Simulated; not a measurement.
The parent structure is W2C (space group P-3m1, No. 164).

```yaml
crystal:
  lattice:
    - [3.04152, 0.00000, 0.00000]
    - [-1.52076, 2.63404, 0.00000]
    - [0.00000, 0.00000, 4.64726]
  atoms:
    - { symbol: C, position: [0.00000, 0.00000, 0.00000] }
    - { symbol: W, position: [0.33333, 0.66667, 0.25452] }
    - { symbol: W, position: [0.66667, 0.33333, 0.74548] }
```

Cartesian axes are those of the cell as printed.

Computed with r2SCAN+rVV10 (plane waves to 500 eV, PAW, no spin-orbit coupling).

Strains are applied to the cell and any free atomic positions relax; under biaxial strain the out-of-plane vector relaxes too; under stress the whole cell relaxes.

One change was made to it. Results:

| quantity | base | after |
|---|---|---|
| volume per atom | 12.41 Å³ | 12.43 Å³ |
| band gap | zero | zero |

Problem. Which of these changes matches the shifts?
(A) uniaxial stress, 1 GPa tension along x
(B) isotropic strain +1.88 %
(C) biaxial strain −1.35 %, plane normal [001], relaxed out of plane
(D) biaxial strain +2.11 %, plane normal [001], relaxed out of plane

Solution. A, uniaxial stress, 1 GPa tension along x. For comparison, the volume per atom in the other runs: biaxial strain −1.35 %, plane normal [001], relaxed out of plane gives 12.25 Å³; isotropic strain +1.88 % gives 13.12 Å³; biaxial strain +2.11 %, plane normal [001], relaxed out of plane gives 12.70 Å³.

Without a gap, meshes like the base's 18×18×10 leave anisotropic stresses uncertain by several tenths of a GPa, and small strain energies with them. Beyond what the load breaks, stability against distortions was not tested. All final runs are without spin polarisation.

The program is a code for electronic structure.
